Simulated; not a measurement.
Cell and atoms of amorphous Hf10Si10O40 on rock-salt TiN (001): The frame is taken from a snapshot of dynamics held at 300 K (mean kinetic temperature of the stretch 300 K), run with the CHGNet potential and a short-range wall. O and N atoms were pushed apart under 1.9 Å during the dynamics, to hinder bonds among them. The film was packed at a set density and make-up, and crystal atoms are held in the hot stages. The stretch lasted under a few ps.

```
Hf5Ti18N18O20Si5
1.0
    9.00904     0.00000     0.00000
    0.00000     9.00904     0.00000
    0.00000     0.00000    19.32580
N Ti Hf Si O
36 36 10 10 40
Cartesian
  0.18011   0.21240   0.31437
  0.28208   3.14952   0.23243
  0.22116   6.19381   0.12084
  3.30712   0.19878   0.16755
  3.24904   3.11119   0.36978
  3.21385   6.17698   0.28506
  6.22180   0.07762   0.35505
  6.35788   3.09489   0.14804
  6.23007   6.14602   0.35890
  1.71305   1.61762   2.34374
  1.67138   4.60593   2.37073
  1.63373   7.64572   2.40977
  4.70961   1.63554   2.40885
  4.61080   4.61535   2.42369
  4.69970   7.58771   2.47220
  7.71540   1.70066   2.29562
  7.82145   4.58685   2.37636
  7.73381   7.62268   2.32524
  0.22567   0.13429   4.53426
  0.18968   3.10691   4.59081
  0.12721   6.18921   4.47796
  3.12300   0.12349   4.54365
  3.13026   3.05449   4.49997
  3.16292   6.00413   4.50469
  6.14542   0.10550   4.63323
  6.13171   3.06288   4.57272
  6.19164   6.03228   4.52359
  1.66840   1.49426   6.54350
  1.70936   4.51389   6.48012
  1.66875   7.55312   6.70828
  4.70526   1.58446   6.73922
  4.58904   4.43345   6.59961
  4.60434   7.53821   6.66100
  7.74580   1.60525   6.75945
  7.78231   4.53884   6.55282
  7.66089   7.49609   6.74353
  1.71138   1.62267   0.25742
  1.90061   4.59773   0.34893
  1.79691   7.68880   0.18259
  4.75558   1.81118   0.31308
  4.73822   4.65186   0.45394
  4.90126   7.51337   0.32983
  7.70402   1.48818   0.18313
  7.68563   4.55131   0.27218
  7.73677   7.70565   0.22008
  0.11151   0.12087   2.43522
  0.24305   3.14737   2.33201
  0.29299   6.13871   2.18326
  3.23127   0.18599   2.24720
  3.23595   3.06117   2.46932
  3.21151   6.24064   2.35527
  6.17282   0.11365   2.35062
  6.17925   3.15809   2.44568
  6.08335   6.20510   2.48758
  1.68831   1.48916   4.46215
  1.64984   4.62462   4.47800
  1.62868   7.63159   4.50587
  4.65871   1.48493   4.57034
  4.65180   4.55445   4.62422
  4.68875   7.58213   4.66627
  7.80099   1.51788   4.59245
  7.70313   4.49987   4.49926
  7.64331   7.57224   4.53097
  0.21525   9.00701   6.66232
  0.28626   2.94110   6.61942
  0.19654   6.00298   6.47923
  3.15238   0.09984   6.70694
  3.19366   3.06054   6.54505
  3.12873   6.02429   6.54480
  6.21930   8.99815   6.76842
  6.24695   3.15901   6.70572
  6.32489   6.09260   6.79683
  7.13528   6.07600  14.06675
  7.90418   1.55059   8.89246
  5.98814   8.97209  11.22920
  0.44477   6.45110  17.33911
  3.36905   0.23803  17.29197
  1.73311   7.49440   8.86770
  4.49909   1.51247   8.81790
  0.76790   4.45394  12.36161
  6.01412   5.90134  10.81551
  3.95280   4.69051  14.12127
  5.23882   3.01686  11.52050
  8.32358   4.86897   9.18177
  6.32317   2.06150  16.84777
  6.09569   7.12528  16.54967
  0.06400   7.42034  11.75241
  8.19341   3.82739  15.33661
  6.52042   0.30663  14.37125
  8.77301   1.15575  12.42272
  2.99901   4.41395   9.66458
  1.88574   3.21878  16.50406
  0.35829   5.97639   8.61380
  4.65901   1.48599  10.90128
  2.28531   5.20418  13.34816
  7.43169   7.05224  17.45414
  8.81052   3.36780   8.64518
  7.78501   1.24563  11.11912
  5.47601   8.81887  13.19581
  5.55442   5.85696  15.63774
  1.61769   4.68439  17.30583
  1.65739   7.96040  17.21386
  0.61272   2.46942  12.55980
  1.94158   1.83531  17.34284
  2.89487   5.81857   8.89650
  1.16798   6.78179  10.76633
  7.91464   0.91143  13.85679
  7.54891   7.47771  11.19008
  8.44060   5.44542  15.73520
  7.52707   1.32098  17.56655
  6.24936   0.18287   8.98163
  5.79026   5.51833  12.82166
  8.74785   6.44267  13.06424
  6.18748   2.71289   8.87128
  3.20896   8.83367   8.72543
  4.90934   7.42530  10.82050
  3.40167   3.12141   8.69246
  7.90238   4.04985  13.75068
  6.73303   7.88983  15.21095
  1.79365   4.18065  10.67501
  0.30294   0.02008   8.72324
  6.79439   3.42594  16.07895
  4.40214   4.43314  10.72310
  4.83876   1.80565  17.53449
  4.93636   7.90449  17.38657
  3.17497   3.58075  15.56139
  5.78660   1.15767  15.49695
  8.10773   4.72266  10.84048
  0.70834   8.89203  12.16921
  6.78972   5.62514   8.83185
  0.45514   2.90578  15.60263
  4.42756   3.14361  12.96543
```

Calculation: PBE, scalar-relativistic without spin-orbit coupling (plane waves to 420 eV, PAW). Sampling: a 2×2×1 Γ-centred mesh; Fermi-Dirac width 0.1 eV; no spin polarisation.

**Question.** What static pressure (without the ions' kinetic part) does the frame have on this sampling and cutoff?

**Answer.** 0.83 GPa

**Question.** Give the DFT forces beside those of the CHGNet potential, and the mean absolute difference of the components.

**Answer.** 
| atom | Fx | Fy | Fz | Fx CHGNet | Fy CHGNet | Fz CHGNet |
|---|---|---|---|---|---|---|
| N1 | 0.79 | -1.21 | -0.52 | 0.57 | -0.67 | -0.05 |
| N2 | -0.42 | 0.11 | 0.26 | -0.23 | 0.04 | 0.31 |
| N3 | 0.59 | -0.57 | -0.70 | 0.33 | -0.23 | -0.57 |
| N4 | -0.07 | -0.23 | -1.84 | -0.13 | -0.26 | -0.97 |
| N5 | 0.21 | 0.74 | -0.61 | 0.09 | 0.42 | -0.26 |
| N6 | 0.96 | -0.36 | -0.57 | 0.33 | -0.25 | -0.02 |
| N7 | 0.11 | 0.37 | -0.12 | -0.02 | 0.31 | 0.07 |
| N8 | -1.42 | 1.16 | 0.69 | -0.68 | 0.81 | 0.66 |
| N9 | 0.38 | -1.22 | -0.38 | 0.23 | -0.83 | 0.05 |
| N10 | -0.18 | -0.21 | -0.09 | -0.13 | -0.28 | -0.24 |
| N11 | 0.93 | 0.34 | -0.32 | 0.63 | 0.33 | -0.30 |
| N12 | 0.88 | 0.24 | -0.92 | 0.65 | 0.27 | -0.63 |
| N13 | 0.27 | -0.22 | 0.02 | 0.33 | -0.27 | -0.06 |
| N14 | 1.12 | 0.48 | 0.14 | 0.74 | 0.22 | -0.06 |
| N15 | -0.17 | 1.39 | -0.66 | -0.21 | 1.03 | -0.47 |
| N16 | -0.30 | -0.95 | 1.02 | -0.28 | -0.57 | 0.69 |
| N17 | -1.30 | 0.42 | -0.85 | -0.87 | 0.37 | -0.52 |
| N18 | -0.55 | -0.19 | 0.27 | -0.34 | -0.03 | 0.21 |
| N19 | -0.95 | -1.53 | -0.07 | -0.85 | -0.93 | 0.16 |
| N20 | 0.05 | -0.82 | -0.94 | -0.01 | -0.53 | -0.61 |
| N21 | 0.58 | -1.37 | -0.55 | 0.27 | -0.65 | -0.26 |
| N22 | 1.02 | -1.15 | -0.34 | 0.73 | -0.86 | -0.09 |
| N23 | 0.68 | 0.18 | 0.53 | 0.33 | 0.04 | 0.32 |
| N24 | 0.08 | 1.43 | 0.33 | 0.08 | 1.00 | 0.25 |
| N25 | 0.68 | -0.49 | -0.31 | 0.45 | -0.31 | -0.05 |
| N26 | 0.89 | -0.05 | 0.25 | 0.55 | -0.11 | 0.04 |
| N27 | -0.21 | 0.54 | 1.37 | -0.04 | 0.35 | 0.83 |
| N28 | 0.47 | 0.55 | 0.79 | 0.16 | 0.22 | 0.37 |
| N29 | -0.15 | 0.21 | 0.80 | -0.15 | 0.14 | 0.45 |
| N30 | 0.31 | -0.57 | -0.50 | 0.17 | -0.29 | -0.14 |
| N31 | -0.07 | -0.68 | -0.92 | -0.11 | -0.49 | -0.33 |
| N32 | 1.35 | 1.60 | 0.51 | 0.89 | 1.09 | 0.34 |
| N33 | 1.19 | -0.35 | 0.20 | 0.65 | -0.26 | -0.10 |
| N34 | -0.37 | -1.12 | -0.29 | -0.19 | -0.76 | 0.05 |
| N35 | -0.99 | 0.30 | -0.20 | -0.61 | 0.27 | -0.25 |
| N36 | 0.60 | 0.54 | -0.94 | 0.02 | 0.31 | -0.76 |
| Ti37 | -0.78 | 0.98 | 0.35 | -0.33 | 0.45 | 0.09 |
| Ti38 | -1.19 | 0.17 | -1.02 | -0.76 | -0.01 | -0.55 |
| Ti39 | -0.55 | 0.47 | 0.98 | -0.13 | 0.25 | 0.76 |
| Ti40 | 0.29 | -0.65 | -0.35 | 0.23 | -0.54 | -0.09 |
| Ti41 | -0.11 | -0.11 | -0.26 | 0.07 | -0.12 | -0.21 |
| Ti42 | -2.00 | 1.16 | -0.08 | -0.97 | 0.77 | -0.12 |
| Ti43 | 0.37 | 1.23 | -0.39 | 0.19 | 0.68 | 0.06 |
| Ti44 | 0.23 | -0.01 | 1.83 | 0.32 | -0.02 | 0.74 |
| Ti45 | -0.22 | -0.50 | 1.04 | -0.21 | -0.34 | 0.37 |
| Ti46 | 0.75 | 0.16 | -0.44 | 0.31 | 0.15 | -0.37 |
| Ti47 | -0.35 | -1.00 | 0.05 | -0.24 | -0.44 | 0.07 |
| Ti48 | -1.23 | 0.35 | 0.87 | -0.69 | 0.00 | 0.79 |
| Ti49 | -0.34 | -1.11 | 0.53 | -0.18 | -0.45 | 0.69 |
| Ti50 | -0.55 | 0.45 | -0.21 | -0.38 | 0.28 | -0.07 |
| Ti51 | -0.55 | -1.08 | 0.79 | -0.55 | -0.59 | 0.50 |
| Ti52 | 0.29 | 0.12 | 1.19 | 0.29 | 0.20 | 0.67 |
| Ti53 | 0.77 | -0.67 | -0.21 | 0.39 | -0.20 | 0.07 |
| Ti54 | 1.92 | -1.23 | -0.57 | 1.16 | -0.90 | -0.04 |
| Ti55 | 0.07 | 1.50 | -0.13 | 0.14 | 1.06 | -0.15 |
| Ti56 | -0.02 | -0.49 | -0.49 | -0.07 | -0.22 | -0.36 |
| Ti57 | 0.74 | 0.00 | 0.67 | 0.46 | -0.30 | -0.05 |
| Ti58 | 0.45 | 0.81 | 0.45 | 0.28 | 0.56 | -0.07 |
| Ti59 | 0.60 | 0.20 | -1.66 | 0.28 | 0.01 | -0.75 |
| Ti60 | -0.19 | -0.03 | -0.99 | -0.15 | -0.01 | -0.40 |
| Ti61 | -1.60 | 1.01 | 0.00 | -0.95 | 0.64 | -0.29 |
| Ti62 | -0.33 | 0.90 | -0.37 | -0.25 | 0.38 | -0.16 |
| Ti63 | -0.02 | 0.47 | -0.04 | -0.10 | 0.20 | -0.12 |
| Ti64 | -0.47 | -0.01 | -0.05 | -0.33 | 0.08 | -0.30 |
| Ti65 | -0.02 | 1.82 | -0.49 | -0.03 | 0.84 | -0.33 |
| Ti66 | -0.51 | 0.20 | 1.54 | -0.14 | 0.04 | 0.40 |
| Ti67 | -0.09 | -0.93 | -0.88 | 0.12 | -0.34 | -0.76 |
| Ti68 | -0.92 | -0.18 | -0.08 | -0.48 | -0.08 | -0.28 |
| Ti69 | 0.60 | -0.36 | 0.58 | 0.37 | -0.18 | 0.15 |
| Ti70 | -0.30 | -0.40 | -0.62 | -0.10 | -0.08 | -0.45 |
| Ti71 | -0.59 | -0.45 | -0.27 | -0.10 | -0.18 | -0.21 |
| Ti72 | -0.77 | -0.46 | -0.59 | -0.38 | -0.27 | -0.44 |
| Hf73 | -0.22 | -1.25 | 1.21 | -0.34 | -0.82 | 1.42 |
| Hf74 | -0.61 | -0.89 | 1.43 | -0.42 | -0.43 | 0.56 |
| Hf75 | 0.11 | 0.57 | -0.56 | 0.07 | -0.04 | -0.04 |
| Hf76 | -0.67 | -2.17 | -0.22 | -0.20 | -1.11 | -0.44 |
| Hf77 | -0.71 | 0.65 | 2.66 | -0.26 | 0.32 | 0.61 |
| Hf78 | -1.01 | 0.51 | 1.75 | -0.62 | 0.02 | 1.14 |
| Hf79 | 1.15 | -1.59 | 0.65 | 0.83 | -1.09 | -0.10 |
| Hf80 | -1.57 | -1.03 | -2.11 | -1.12 | -0.77 | -1.02 |
| Hf81 | 1.14 | -2.81 | -1.23 | 0.52 | -0.97 | -0.55 |
| Hf82 | 1.11 | -1.76 | -0.62 | 0.86 | -0.85 | 0.25 |
| Si83 | 0.74 | 0.80 | 0.70 | -0.25 | 0.11 | 0.60 |
| Si84 | -0.74 | 0.55 | 0.82 | -0.45 | 0.30 | 0.53 |
| Si85 | -1.20 | -1.78 | -1.32 | -1.30 | -1.08 | -1.50 |
| Si86 | -0.70 | -0.19 | 0.28 | -0.81 | -0.24 | 0.26 |
| Si87 | 1.84 | 0.33 | -0.78 | 1.40 | 0.09 | -0.43 |
| Si88 | 0.29 | 0.43 | 0.09 | 0.00 | 0.53 | 0.04 |
| Si89 | -1.67 | 0.03 | -0.36 | -1.50 | -0.47 | -0.28 |
| Si90 | -0.37 | 1.13 | 0.44 | -0.24 | 0.88 | 0.81 |
| Si91 | 1.30 | -0.28 | 1.19 | 0.67 | -0.29 | 0.69 |
| Si92 | -1.40 | 1.58 | -0.66 | -0.96 | 1.08 | -0.62 |
| O93 | -1.44 | -1.03 | -1.35 | -0.97 | -0.55 | -0.97 |
| O94 | -0.58 | 0.67 | 0.27 | -0.39 | 0.72 | 0.55 |
| O95 | 0.53 | 0.35 | 0.61 | 0.15 | 0.06 | 0.10 |
| O96 | 0.69 | 0.32 | 0.79 | 0.66 | 0.10 | 0.63 |
| O97 | 0.57 | 0.19 | 0.44 | 0.10 | 0.21 | 0.46 |
| O98 | -0.78 | -0.43 | -0.41 | -0.85 | -0.15 | -0.44 |
| O99 | 1.52 | 0.48 | 0.12 | 1.20 | 0.61 | -0.22 |
| O100 | -0.47 | -0.31 | -0.19 | -0.35 | -0.49 | -0.34 |
| O101 | -0.09 | -0.56 | 0.38 | -0.21 | -0.29 | 0.45 |
| O102 | 1.52 | 0.29 | 0.31 | 0.65 | 0.05 | 0.37 |
| O103 | 1.08 | 1.26 | 0.20 | 0.84 | 1.19 | 0.08 |
| O104 | 1.19 | -0.54 | 0.32 | 0.91 | -0.51 | 0.44 |
| O105 | 1.62 | -0.25 | -1.19 | 1.26 | -0.17 | -0.74 |
| O106 | -0.41 | 0.87 | 1.58 | -0.28 | 0.78 | 1.28 |
| O107 | 0.41 | -0.21 | -0.85 | 0.43 | -0.09 | -0.84 |
| O108 | -1.56 | 0.44 | -0.14 | -1.03 | 0.32 | -0.41 |
| O109 | -0.01 | -0.30 | -0.18 | -0.05 | -0.14 | -0.19 |
| O110 | 0.43 | 0.22 | 0.20 | 0.50 | -0.06 | 0.22 |
| O111 | -0.13 | -0.11 | -0.03 | 0.06 | -0.12 | 0.31 |
| O112 | -1.09 | 0.45 | 0.47 | -1.04 | 0.04 | -0.10 |
| O113 | 2.10 | 0.67 | -0.78 | 1.84 | 0.35 | -0.71 |
| O114 | 0.02 | 0.83 | -0.99 | 0.03 | 0.35 | -0.33 |
| O115 | 0.60 | 1.45 | -0.02 | 0.35 | 0.78 | 0.28 |
| O116 | -0.76 | 0.16 | -0.36 | -0.40 | -0.03 | -0.27 |
| O117 | -2.14 | 1.71 | 0.46 | -1.30 | 1.25 | 0.56 |
| O118 | -0.24 | 0.90 | 0.15 | 0.05 | 0.72 | -0.17 |
| O119 | 1.36 | 0.17 | -0.91 | 1.25 | 0.21 | -1.00 |
| O120 | -0.23 | -0.70 | 0.24 | -0.08 | -0.56 | 0.33 |
| O121 | -0.31 | 0.26 | -0.04 | -0.29 | 0.23 | 0.20 |
| O122 | 0.00 | 0.12 | 0.67 | 0.07 | 0.03 | 0.58 |
| O123 | -0.71 | 0.19 | -1.36 | 0.03 | 0.16 | -0.89 |
| O124 | -0.47 | 0.45 | 0.80 | -0.39 | 0.30 | 0.88 |
| O125 | -0.14 | -0.67 | -0.68 | -0.35 | -0.17 | -0.26 |
| O126 | -0.13 | -0.27 | 0.13 | 0.07 | 0.00 | -0.28 |
| O127 | 0.10 | 0.63 | -0.08 | 0.23 | 0.66 | 0.00 |
| O128 | 0.18 | 0.75 | -0.31 | -0.29 | 0.48 | -0.32 |
| O129 | -0.22 | -1.49 | 0.39 | -0.16 | -1.31 | 0.21 |
| O130 | 0.03 | -0.51 | 0.66 | 0.24 | -0.60 | 0.80 |
| O131 | 1.56 | 0.29 | 0.67 | 1.25 | 0.17 | 0.60 |
| O132 | -0.78 | 0.83 | 1.43 | -0.03 | 0.33 | 0.36 |
(forces in eV/Å)
Mean absolute difference 0.288 eV/Å against an r.m.s. DFT component of 0.82 eV/Å.
